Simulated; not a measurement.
# Zinc-blende GaN (not the stable wurtzite phase) under load (space group I-4m2 when loaded): band-edge transport data

```xyz
2
Lattice="0.0000 2.3278 2.1591 2.3278 0.0000 2.1591 2.3278 2.3278 0.0000" Properties=species:S:1:pos:R:3 pbc="T T T"
Ga     0.0000     0.0000     0.0000
N      1.1639     1.1639     1.0795
```

Computed with r2SCAN with spin-orbit coupling, rigid bands (plane waves, PAW). Condition of this run: biaxial stress in (001) of -8 GPa (compression positive) (the target of the relaxation). How the cell was made: cell and atoms relaxed with PBEsol, then loaded as said.

```
Item                                                                                                                                                                 Result
---------------------------------------------------------------------------------------------------------------------------------------  ----------------------------------
band gap                                                                                                                                                            1.77 eV
electron conductivity mass (300 K, dilute)                                                                                               0.173 (x), 0.173 (y), 0.159 (z) mₑ
hole conductivity mass (300 K, dilute)                                                                                                      0.96 (x), 0.96 (y), 0.32 (z) mₑ
effective density of states N_c (300 K)                                                                                                                         1.7e18 cm⁻³
effective density of states N_v (300 K)                                                                                                                         1.3e19 cm⁻³
density-of-states mass, electrons                                                                                                                                  0.168 mₑ
density-of-states mass, holes                                                                                                                                       0.63 mₑ
Seebeck coefficient, n-type 1e19 cm⁻³, 300 K                                                                                                                       -99 μV/K
best n-type power factor at 300 K for τ = 10 fs (best axis; densities from 1e16 to 1e21 cm⁻³ tried, whether or not they can be reached)        1.62 μW/(cm·K²) at 1e19 cm⁻³
Seebeck coefficient, p-type 1e19 cm⁻³, 300 K                                                                                                                       262 μV/K
```

Rigid bands; masses and Seebeck coefficients take one relaxation time τ for all states and one kind of carrier; polarons and phonon drag are left out. Geometry: cell and atoms relaxed with PBEsol.
